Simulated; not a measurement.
A structure of MoTe2 on TaSe2 (TaSe2 trigonal-prismatic (1H); MoTe2 trigonal-prismatic (1H); facing atoms over hollows or bridges; layers strained to one cell) off equilibrium:

```yaml
crystal:
  lattice:
    - [3.43743, 0.00000, 0.00000]
    - [-1.71871, 2.97690, 0.00000]
    - [0.00000, 0.00000, 28.08000]
  atoms:
    - { symbol: Se, position: [0.66667, 0.33333, 0.32051] }
    - { symbol: Ta, position: [0.33333, 0.66667, 0.38034] }
    - { symbol: Se, position: [0.66667, 0.33333, 0.44017] }
    - { symbol: Te, position: [0.00000, 0.00000, 0.55057] }
    - { symbol: Mo, position: [0.33333, 0.66667, 0.61503] }
    - { symbol: Te, position: [0.00000, 0.00000, 0.67949] }
```

Level of theory: PBE+D3(BJ) (plane waves to 420 eV, PAW). No spin–orbit coupling; the runs are not spin-polarised. Its k-point mesh 15×15×1, Fermi–Dirac width 0.05 eV. A dipole correction is on.

Q: What forces act on the atoms (eV/Å, in the order given)?

A: 
```
atom     Fx     Fy      Fz
----  -----  -----  ------
Se1   0.000  0.000  -0.104
Ta2   0.000  0.000   0.248
Se3   0.000  0.000  -0.119
Te4   0.000  0.000  -0.421
Mo5   0.000  0.000  -0.097
Te6   0.000  0.000   0.493
```
